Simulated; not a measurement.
Step 1 of the relaxation of Na interstitial in zinc-blende ZnS, charge +1: positions (Å) and forces (eV/Å). Method: PBE, PAW (plane waves to 420 eV). 2×2×2 shifted k-points, no spin polarisation. The relaxation began from host sites, with small random moves. Other starts of this defect can end lower.

```
65
Lattice="10.8872 0.0000 0.0000 0.0000 0.0000 -10.8872 0.0000 10.8872 0.0000" Properties=species:S:1:pos:R:3:forces:R:3 pbc="T T T"
Zn    -0.0082    -0.0591     0.0065   -1.0883   -0.7411    1.1286
Zn    -0.0161     2.7578    -2.6766   -0.9550    1.1752   -1.4597
Zn     2.7178     2.6851    -0.0473    1.9028    1.6598    1.8862
Zn     2.6924    -0.0034    -2.7740    1.1072   -1.0654   -1.1054
S      1.3809     4.0540    -1.3121   -0.1207    0.5413   -0.3580
S      1.3873     1.4148    -4.0837   -0.4417   -0.2467    0.0301
S      4.0483     1.3530    -1.4094    0.4160   -0.1160    0.1704
S      4.0778     4.0760    -4.0862   -0.0075    0.0438    0.0819
Zn     0.0066     5.4486     0.0034   -0.1789    0.1279    0.1653
Zn     0.0054     8.1592    -2.7255   -0.2088   -0.1109   -0.1226
Zn     2.7201     8.1732    -0.0042    0.1059   -0.0462    0.0496
Zn     2.7292     5.4443    -2.7268    0.1094    0.0485   -0.0684
S      1.3290     9.5717    -1.3837    0.3216   -0.4812   -0.0012
S      1.3617     6.8017    -4.0742    0.0180   -0.0017    0.0524
S      4.0810     6.8100    -1.3678   -0.1026   -0.0146    0.0457
S      4.0916     9.5266    -4.0834   -0.1607    0.0639    0.0204
Zn    -0.0036    -0.0081    -5.4422   -0.0621    0.0317   -0.0509
Zn    -0.0067     2.7273    -8.1630    0.0326    0.0379    0.0408
Zn     2.7167     2.7291    -5.4449    0.2532    0.1912   -0.2444
Zn     2.7136    -0.0036    -8.1646    0.2869   -0.1675    0.1896
S      1.3660     4.0896    -6.8073   -0.0628   -0.0712   -0.0164
S      1.4116     1.3406    -9.5511   -0.4839    0.0594    0.3112
S      4.0872     1.3685    -6.8029   -0.1243   -0.0784   -0.0210
S      4.0777     4.0882    -9.5212   -0.1175   -0.2084   -0.2245
Zn    -0.0012     5.4525    -5.4442   -0.0183    0.0121   -0.0700
Zn     0.0062     8.1651    -8.1719   -0.0680   -0.0565    0.0582
Zn     2.7184     8.1723    -5.4389    0.0780   -0.0901   -0.0377
Zn     2.7197     5.4522    -8.1641    0.0853    0.0100    0.0536
S      1.3566     9.5188    -6.8018    0.0222    0.1542   -0.0071
S      1.3682     6.8098    -9.5268   -0.0433    0.0469   -0.1301
S      4.0873     6.8078    -6.7975   -0.0752    0.0148   -0.0286
S      4.0825     9.5298    -9.5345   -0.0427    0.0320   -0.0067
Zn     5.4418     0.0086    -0.0019    0.0648   -0.1233    0.0670
Zn     5.4358     2.7261    -2.7235    0.1636    0.1573   -0.1414
Zn     8.1583     2.7255     0.0041   -0.0168    0.0673    0.0850
Zn     8.1690    -0.0082    -2.7220   -0.0737   -0.0738   -0.1151
S      6.8051     4.0907    -1.3568   -0.0270   -0.1757   -0.0518
S      6.8028     1.3632    -4.0742    0.0269   -0.0423    0.0496
S      9.5821     1.3750    -1.3779   -0.5717   -0.2170    0.2890
S      9.5346     4.0848    -4.0853    0.0064   -0.0352    0.1168
Zn     5.4393     5.4357     0.0009   -0.0083    0.0858    0.0558
Zn     5.4411     8.1738    -2.7199    0.0611   -0.1068   -0.0469
Zn     8.1739     8.1657     0.0030   -0.1311   -0.0590    0.0018
Zn     8.1583     5.4440    -2.7274    0.0078    0.0678   -0.0444
S      6.8020     9.5176    -1.3612    0.0612    0.2103    0.0359
S      6.8022     6.8105    -4.0890   -0.0198   -0.0373    0.0611
S      9.5233     6.8112    -1.3557    0.1588   -0.0962   -0.0499
S      9.5333     9.5208    -4.0838    0.0049    0.0726    0.0456
Zn     5.4441    -0.0046    -5.4513    0.0602    0.0457   -0.0297
Zn     5.4400     2.7206    -8.1736    0.0135    0.0721    0.0599
Zn     8.1565     2.7209    -5.4444   -0.0198    0.0462   -0.0020
Zn     8.1653    -0.0077    -8.1608   -0.0179    0.0481    0.0540
S      6.8076     4.0819    -6.8129   -0.0287   -0.0133    0.0476
S      6.8062     1.3569    -9.5184    0.0068    0.0118   -0.2069
S      9.5234     1.3694    -6.8042    0.1312   -0.1012   -0.0138
S      9.5349     4.0803    -9.5254    0.0173   -0.0371   -0.1072
Zn     5.4386     5.4361    -5.4439    0.0733    0.0425   -0.0365
Zn     5.4496     8.1586    -8.1655   -0.0296    0.0027    0.0050
Zn     8.1615     8.1616    -5.4508   -0.0013   -0.0101    0.0097
Zn     8.1634     5.4409    -8.1737   -0.0273    0.0692    0.0483
S      6.8103     9.5221    -6.8100   -0.0452    0.0485    0.0247
S      6.8001     6.8094    -9.5324    0.0601   -0.0480   -0.0170
S      9.5231     6.8122    -6.8077    0.0582   -0.0523   -0.0492
S      9.5218     9.5303    -9.5329    0.0509   -0.0242    0.0772
Na     1.3751     1.3880    -1.3093   -0.3853   -0.5499   -0.5532
```

The cell's energy here lies 1.20 eV above the relaxed end, reached after 5 steps.
